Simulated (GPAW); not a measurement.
A relaxation of the atoms of black phosphorus (P, Cmce, lowered to Cm by displacing one atom; 4 atoms in the cell) with GPAW.

Level of theory: PBE, GPAW PAW datasets PBE (gpaw-data 1.0.1) (plane waves; GPAW).

The change in words: one atom moved by 0.15 angstrom; task: single point → relaxation of the atoms in the fixed cell, with BFGS to fmax = 0.02 eV/Å. Reference geometry:
```
CELL_PARAMETERS angstrom
      1.64672    -5.21380     0.00000
      1.64672     5.21380     0.00000
      0.00000     0.00000     4.35810
ATOMIC_POSITIONS crystal
  P  0.10170 0.89830 0.91940
  P  0.39830 0.60170 0.41940
  P  0.60170 0.39830 0.58060
  P  0.89830 0.10170 0.08060
```

Reference input (self-consistent single point, DFT PBE, plane waves, GPAW PAW datasets PBE (gpaw-data 1.0.1)): mode = pw; ecut = 550 eV; xc = PBE; kpts = 4 4 3; mesh shift (steps) = 0 0 0; occupations.name = fermi-dirac; occupations.width = 0.05 eV; nbands = -8; convergence.density = 1e-05 e/electron; convergence.energy = 1e-05 eV/electron; convergence.bands = -6; symmetry.symmorphic = false. This run's input differs from it in these lines:

```diff
@@ -1,2 +1,3 @@
 from ase import Atoms
+from ase.optimize import BFGS
 from ase.units import GPa
@@ -8,3 +9,3 @@
                     [0.000000, 0.000000, 4.358100]],
-              scaled_positions=[[0.101700, 0.898300, 0.919400],
+              scaled_positions=[[0.101700, 0.898300, 0.953819],
                                 [0.398300, 0.601700, 0.419400],
@@ -26,2 +27,8 @@
 
+opt = BFGS(atoms, logfile='-')
+converged = opt.run(fmax=0.02, steps=40)
+print('Relaxation converged:', converged)
+print('Cell:', atoms.cell.cellpar().round(4))
+print(atoms.get_scaled_positions().round(5))
+
 energy = atoms.get_potential_energy()
```

Log, with long lists cut:

```
     iter     time        total  log10-change:
                         energy   eigst   dens
iter:   1 --:--:--   -21.074946   +0.47
iter:   2 --:--:--   -21.130359   -0.96  -1.01
iter:   3 --:--:--   -21.069569   -1.92  -1.03
iter:   4 --:--:--   -21.051506   -2.19  -1.21
iter:   5 --:--:--   -21.042987   -3.15  -1.88
iter:   6 --:--:--   -21.042916   -4.24  -2.27
iter:   7 --:--:--   -21.041660   -3.89  -2.33
iter:   8 --:--:--   -21.041794   -4.21  -2.68
iter:   9 --:--:--   -21.041497   -5.18  -2.70
iter:  10 --:--:--   -21.041423   -5.01  -3.02
iter:  11 --:--:--   -21.041424c  -6.63  -3.62
iter:  12 --:--:--   -21.041422c  -7.14  -3.65
iter:  13 --:--:--   -21.041423c  -7.09  -3.81
iter:  14 --:--:--   -21.041424c  -7.60c -4.02
iter:  15 --:--:--   -21.041424c  -8.62c -4.27
iter:  16 --:--:--   -21.041422c  -7.85c -4.34
iter:  17 --:--:--   -21.041423c  -9.08c -4.81
iter:  18 --:--:--   -21.041423c  -9.98c -4.96
iter:  19 --:--:--   -21.041422c  -9.90c -5.01c
Converged after 19 iterations.

Dipole moment: (-0.000000, -0.021902, -0.979220) |e|*Ang

Energy contributions relative to reference atoms: (reference = -37211.654635)

Kinetic:        +24.322064
Potential:      -22.778606
External:        +0.000000
XC:             -22.489649
Entropy (-ST):   -0.002721
Local:           -0.093871
SIC:             +0.000000
--------------------------
Free energy:    -21.042783
Extrapolated:   -21.041422

Showing only first 2 kpts
 Kpt  Band  Eigenvalues  Occupancy
  0     8      4.77574    2.00000
  0     9      5.31150    2.00000
  0    10      7.87765    0.00000
  0    11      8.11776    0.00000

  1     8      4.62685    2.00000
  1     9      6.20817    1.99999
  1    10      8.03816    0.00000
  1    11      8.75979    0.00000

Fermi level: 6.82999

Gap: 0.257 eV
Transition (v -> c):
   [... lines left out ...]
Direct gap: 0.263 eV
Atomic positions and initial magnetic moments
Free energy:    -21.103718
Fermi level: 6.84256
Gap: 0.350 eV
Direct gap: 0.358 eV
Atomic positions and initial magnetic moments
Free energy:    -21.164508
Fermi level: 6.84658
Gap: 0.538 eV
   [... lines left out ...]
Relaxation converged: True
Cell: [  5.4677   5.4677   4.3581  90.      90.     144.9436]
[[0.10356 0.89644 0.93   ]
 [0.3964  0.6036  0.43009]
 [0.60354 0.39646 0.58718]
 [0.8965  0.1035  0.08714]]
Energy (eV): -21.172813
Stress tensor:
    -0.027083     0.000000     0.000000
     0.000000    -0.012190     0.000027
     0.000000     0.000027    -0.006777
Stress (GPa, Voigt): [-4.3391e+00 -1.9530e+00 -1.0858e+00  4.3000e-03  0.0000e+00  0.0000e+00]
```

The run converged. GPAW prints stress with tension positive. 

Summary of the result:
Free energy E − TS (from the program's reference atoms): -21.1730 eV
Top of the valence band (on the code's own zero): 6.63 eV
Gap on the k-point mesh: 0.51 eV
Pressure: 2.46 GPa
Largest force (vector length): 0.010 eV/Å
Relaxation steps: 9

The starting cell has typed, rounded lattice constants, without a prior relaxation at this level. Its lattice was rescaled by up to half a per cent. For this run, on top of that: one atom moved by 0.15 angstrom.

Cost on one core of a shared machine: roughly 3 min.
